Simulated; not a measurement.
Consider the following.

```
KHg2
1.0
   -2.57076     3.77898     4.37893
    2.57076    -3.77898     4.37893
    2.57076     3.77898    -4.37893
K Hg
2 4
Direct
  0.70390   0.95390   0.75000
  0.29610   0.04610   0.25000
  0.28457   0.33639   0.94817
  0.71543   0.66361   0.05183
  0.88822   0.33639   0.55183
  0.11178   0.66361   0.44817
```

No spin polarisation.

Level of theory: PBEsol, PAW, 420 eV (no spin-orbit coupling). Settings: 11×11×11 k-points, 0.05 eV Fermi–Dirac smearing.

### Question
Predict the band gap and pressure.

### Answer
- Band gap = zero
- Pressure (mean of the normal stresses, compression positive) = 1.2 GPa

The cells carry an imposed strain or load. Stability against distortions was not tested. The cell was made from KHg2 (space group Imma, No. 74) by this change: uniaxial strain ε_yy = −5.82 %.
